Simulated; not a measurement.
Take WS₂ (space group P6_3/mmc, No. 194; a = 3.1540 Å, c = 12.1415 Å; layered, stacked along the Cartesian z axis) as the base.

Calculations: PBE-D3(BJ) (plane waves to 420 eV, PAW, spin-orbit coupling left out).

Carriers are added at fixed cell with a uniform background; the Fermi–Dirac width is that of 300 K.

One change was made to it. Results:

```csv
quantity,base,after
Fermi level relative to the doped band's edge (positive inside the band; to 0.05 eV),–,+1.20 eV
gap between the host's bands,0.88 eV,0.95 eV
gap character,"indirect, Γ → K–Γ (47 % along)","indirect, Γ → K–Γ (47 % along)"
```

Task: Name the change that was made.
A. holes 1.0×10^22 cm⁻³
B. holes 2.0×10^21 cm⁻³
C. electrons 1.0×10^22 cm⁻³
D. holes 3.0×10^21 cm⁻³

Result: A, holes 1.0×10^22 cm⁻³. For comparison, the Fermi level from band edge in the other runs: electrons 1.0×10^22 cm⁻³ gives +0.80 eV; holes 2.0×10^21 cm⁻³ gives +0.70 eV; holes 3.0×10^21 cm⁻³ gives +0.80 eV.

Charged cell with a jellium background: band edges are those of the host's band count, energies are not comparable with the neutral cell, and many-body gap narrowing is missing. With W present, leaving out spin-orbit coupling can change the band edges. Whether these cells are dynamically stable was not tested.

The program is a code for electronic structure.
